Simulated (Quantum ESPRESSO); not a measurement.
Quantum ESPRESSO 7.5, DFT, PBE, plane waves, PseudoDojo 0.5 standard norm-conserving PBE (local tails restored to the Coulomb form): Pt(111) slab of 3 layers, 1x1, atoms displaced, unrelaxed, 3 atoms. Basis and mesh were picked for this test and aren't claimed converged.

```
Item                                                    Result
----------------------------  --------------------------------
cell                          2.77, 2.77, 20.53 Å; 90, 90, 60°
distance to the nearest atom                    2.67 to 2.77 Å
task                                                       scf
k mesh                                                   6×6×1
ecutwfc                                                  84 Ry
ecutrho                                                 336 Ry
occupations                                           smearing
smearing                                                    mv
degauss                                                0.02 Ry
conv_thr                                              3e-09 Ry
tprnfor                                                   true
tstress                                                  false
k-point pools (-nk)                                          8
diagonalization                                david (default)
k-points computed                                           20
bands                                                       32
electrons                                                   54
G-vectors of the density                                 96191
FFT grid                                             32×32×240
```

One run each.

All on 8 ranks. Base settings, kept where nothing else is said: mixing_mode = plain (default), mixing_beta = 0.7 (default), mixing_ndim = 8 (default). The settings tried:
- the base settings
- mixing_beta = 0.1
- mixing_mode = TF, mixing_beta = 1
- mixing_beta = 1
- mixing_ndim = 16
- mixing_ndim = 4
- mixing_mode = local-TF
- mixing_beta = 0.4
- mixing_mode = TF
- mixing_mode = TF, mixing_beta = 0.1
- mixing_mode = local-TF, mixing_beta = 0.1
- mixing_mode = local-TF, mixing_beta = 0.2
- mixing_mode = local-TF, mixing_beta = 0.4
- mixing_beta = 0.2
- mixing_ndim = 2
- mixing_mode = TF, mixing_beta = 0.4
- mixing_mode = TF, mixing_beta = 0.2

Problem. Predict which of these converge in the fewest SCF iterations.

Solution. Fewest SCF iterations, with those close behind: mixing_mode = local-TF (12); mixing_mode = local-TF, mixing_beta = 0.4 (14); the base settings (15); mixing_beta = 0.4 (15); mixing_beta = 1 (15); mixing_ndim = 16 (15). Most among those that reach the base run's result: mixing_mode = TF, mixing_beta = 0.1 (69). No convergence: mixing_ndim = 2 (not converged after the 100 iterations allowed).

| setting | SCF iterations | end |
|---|---|---|
| mixing_mode = local-TF | 12 | converged |
| mixing_mode = local-TF, mixing_beta = 0.4 | 14 | converged |
| the base settings | 15 | converged |
| mixing_beta = 0.4 | 15 | converged |
| mixing_beta = 1 | 15 | converged |
| mixing_ndim = 16 | 15 | converged |
| mixing_beta = 0.2 | 16 | converged |
| mixing_mode = local-TF, mixing_beta = 0.2 | 16 | converged |
| mixing_beta = 0.1 | 19 | converged |
| mixing_ndim = 4 | 19 | converged |
| mixing_mode = local-TF, mixing_beta = 0.1 | 20 | converged |
| mixing_mode = TF, mixing_beta = 1 | 30 | converged |
| mixing_mode = TF | 31 | converged |
| mixing_mode = TF, mixing_beta = 0.4 | 38 | converged |
| mixing_mode = TF, mixing_beta = 0.2 | 47 | converged |
| mixing_mode = TF, mixing_beta = 0.1 | 69 | converged |
| mixing_ndim = 2 | 100 | not converged |
